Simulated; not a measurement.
**Pressure series in V2N**

The reference is V2N (space group P-31m, No. 162; a = 4.850 Å, c = 4.490 Å; a cell from a computed database, its experimental status unchecked).

Cell and atoms are relaxed at each pressure.

All numbers come from plane-wave PAW DFT at the PBEsol level (unnamed code 420 eV), spin-orbit coupling left out.

```tsv
P (GPa)	V (Å³/atom)
-2.00	10.236
-1.00	10.199
0.29	10.154
0.69	10.140
1.50	10.112
3.00	10.061
5.00	9.996
7.50	9.917
10.00	9.841
```

A third-order Birch–Murnaghan fit to these points gives V₀ = 10.16 Å³/atom, B₀ = 289 GPa and B₀′ = 4.3. At pressure 10 GPa the volume is 96.8 % of V₀.

Load acts through the strain it causes; cell and atoms are relaxed under it. Whether these cells are dynamically stable was not tested. No other phases were tried under pressure. Starting moments died away, wholly or in part, for the base; another magnetic solution may exist. All final runs are without spin polarisation. An odd electron count without spin: V2N.
